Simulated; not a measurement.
Bond-angle distributions (per cent of the angles at each element, bins of 10°) of a relaxed model of amorphous germanium (Ge$_{48}$) at 5.27 g/cm³. Method: PBE, scalar-relativistic without spin-orbit coupling (plane waves to 420 eV, PAW).

It comes from a melt-quench run on a machine-learned potential (CHGNet), relaxed afterwards by DFT. The hot cell started wider than the set density and was brought back towards it in steps. It is the lowest in DFT energy of 4 quenches. It is a model cell: composition and starting density were chosen by hand, and all elements were melted together. No dispersion term was used. A short ab initio anneal came between quench and relaxation. Its density started from a set value of 4.87 and ended at 5.27 g/cm³. The simulated quench (nominally 19 K/ps over its main leg) is rapid and tends to freeze in more defects than a deposited or slowly cooled glass has. One small periodic cell is one sample of the glass; other quenches scatter about these values. The volume was free in the relaxation, at fixed shape. Stress components on the final sampling reach 1.2 GPa. On a 2×2×2 Γ-centred mesh force components of up to 0.29 eV/Å stay, since the relaxation ran on one k-point at (1/4, 1/4, 1/4).

Cut-offs for bonds: Ge-Ge 2.85 Å.

```tsv
angle (°)	at Ge
50-60	0
60-70	3
70-80	6
80-90	7
90-100	18
100-110	24
110-120	21
120-130	12
130-140	5
140-150	3
150-160	0
160-170	1
170-180	1
```

They go with these counts of neighbours within the cut-offs, cation contacts included: Ge mean 4.1, most often 4.
